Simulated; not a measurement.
Base system: W in the bcc (W type) structure (space group Im-3m, No. 229).

```cif
data_W2
_chemical_formula_sum 'W2'
_space_group_name_H-M_alt 'Im-3m'
_space_group_IT_number 229
_space_group_name_Hall '-I 4 2 3'
_cell_length_a 3.16928
_cell_length_b 3.16928
_cell_length_c 3.16928
_cell_angle_alpha 90.000
_cell_angle_beta 90.000
_cell_angle_gamma 90.000
loop_
_atom_site_label
_atom_site_type_symbol
_atom_site_symmetry_multiplicity
_atom_site_Wyckoff_symbol
_atom_site_fract_x
_atom_site_fract_y
_atom_site_fract_z
_atom_site_occupancy
W1 W 2 a 0.00000 0.00000 0.00000 1
```
(The calculation used a cell of 1 atom; values per cell refer to that cell.)

The other end (x = 1) is Ta in the bcc (W type) structure (space group Im-3m, No. 229): 18.05 Å³/atom, gap zero.

Calculations: r2SCAN/PAW, no SOC.

For the base:

| Quantity | Result |
|---|---|
| Shortest interatomic distance | 5.187 bohr |

Perturbation: Ta replaces 75.0 % of the W, ordered in a cell of 4 atoms (starting symmetry Fm-3m) and fully relaxed.

Starting cell:

```yaml
crystal:
  lattice:
    - [-3.27200, -3.27200, 0.00000]
    - [-3.27200, 0.00000, -3.27200]
    - [0.00000, -3.27200, -3.27200]
  atoms:
    - { symbol: Ta, position: [0.00000, 0.00000, 0.00000] }
    - { symbol: Ta, position: [0.25000, 0.25000, 0.25000] }
    - { symbol: Ta, position: [0.50000, 0.50000, 0.50000] }
    - { symbol: W, position: [0.75000, 0.75000, 0.75000] }
```

**Question.** How does this affect the mixing energy?

**Answer.** The mixing energy is -0.04 eV/atom (to 0.01 eV only: unlike meshes or grids).

**Question.** How does this affect the deviation of the volume from the linear?

**Answer.** The deviation of the volume from the linear (Vegard-type) interpolation amounts to -0.8 %.

**Question.** Estimate the effect on the shortest interatomic distance.

**Answer.** The shortest interatomic distance grows by 0.1537 bohr, from 5.187 bohr to 5.340 bohr.

These are small ordered cells, not random alloys; other orderings at the same x differ. Whether these cells are dynamically stable was not tested. All final runs are without spin polarisation. An odd electron count without spin: Ta3W.
